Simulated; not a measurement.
The starting structures come from a database of crystals and need not be the phases stable at ambient conditions.

 Where the default PAW files enter, the runs use the earlier of the program's two default sets.

# Evanescent states of BaAlGeH (P3m1, not sure to be the ambient phase, 4 atoms a cell, 21.8 Å³ an atom) along the normal of (111)

Level of theory: r2SCAN (plane waves, PAW).

The gap is the functional's own. No spin-orbit coupling. Mid-gap values are interpolated on the energy grid.

Energies count from the valence-band top; κ is the least over a 6×6 mesh across the current.

| E (eV) | κ (1/Å) | where |
|---|---|---|
| 0.10 | 0.065 | off Γ |
| 0.17 | 0.086 | off Γ |
| 0.24 | 0.099 | off Γ |
| 0.32 | [?] | off Γ |
| 0.39 | [?] | off Γ |
| 0.46 | [?] | off Γ |
| 0.53 | [?] | off Γ |
| 0.59 | [?] | off Γ |
| 0.67 | [?] | off Γ |
| 0.73 | [?] | off Γ |
| 0.81 | [?] | off Γ |
| 0.88 | 0.093 | off Γ |
| 0.94 | 0.081 | off Γ |
| 1.01 | 0.058 | off Γ |

### Question
Complete the blanks.

### Answer

- 0.32, κ (1/Å): 0.105
- 0.39, κ (1/Å): 0.101
- 0.46, κ (1/Å): 0.102
- 0.53, κ (1/Å): 0.103
- 0.59, κ (1/Å): 0.105
- 0.67, κ (1/Å): 0.106
- 0.73, κ (1/Å): 0.106
- 0.81, κ (1/Å): 0.102
